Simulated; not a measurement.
Substrate model: Si(111) 1x1 surface, 6 top atoms, 3 bilayers, bottom bilayer H-capped and fixed, every top atom capped by H; cell 11.5 x 6.6 Å; two neighbouring H replaced by OH; about 7 Å thick over the host's atoms, 18 atoms held. Level of theory: PBE-D3(BJ) (plane waves to 420 eV, PAW). Sampling: 1x2x1 k points. The slab states were run without spin polarisation. A thicker slab, a larger cell or a denser mesh can move such energies by a tenth of an eV or more. No zero-point or entropy terms are included. Each state was relaxed from one prepared geometry.

One TMA a cell is brought to Si(111):H with two OH. Relaxed result near the molecule:

```csv
atom,x (Å),y (Å),z (Å)
H(29),3.823,6.576,10.979
Si(30),7.673,0.034,9.540
H(44),7.681,6.687,11.036
H(45),9.639,3.332,11.047
O(46),5.281,3.427,11.159
H(47),4.293,3.418,11.275
O(48),2.430,3.444,11.105
H(49),1.943,2.932,11.771
Al(a0),5.960,3.506,13.082
C(a1),6.038,5.460,13.392
H(a2),5.127,5.980,13.055
H(a3),6.135,5.684,14.467
H(a4),6.891,5.950,12.899
C(a5),7.681,2.522,12.999
H(a6),8.551,3.189,13.103
H(a7),7.740,1.775,13.807
H(a8),7.813,1.959,12.061
C(a9),4.368,2.569,13.827
H(a10),4.527,2.302,14.883
H(a11),3.462,3.196,13.802
H(a12),4.148,1.622,13.307
```

Problem. What is the adsorption energy against the free TMA and the slab before, and how much of it is dispersion?

Solution. -0.94 eV (negative: bound); the D3 term gives -0.54 eV of it. Bonds to the surface: O(46)-Al(a0) 2.04 Å.

Here TMA is trimethylaluminium monomer, Al(CH3)3.
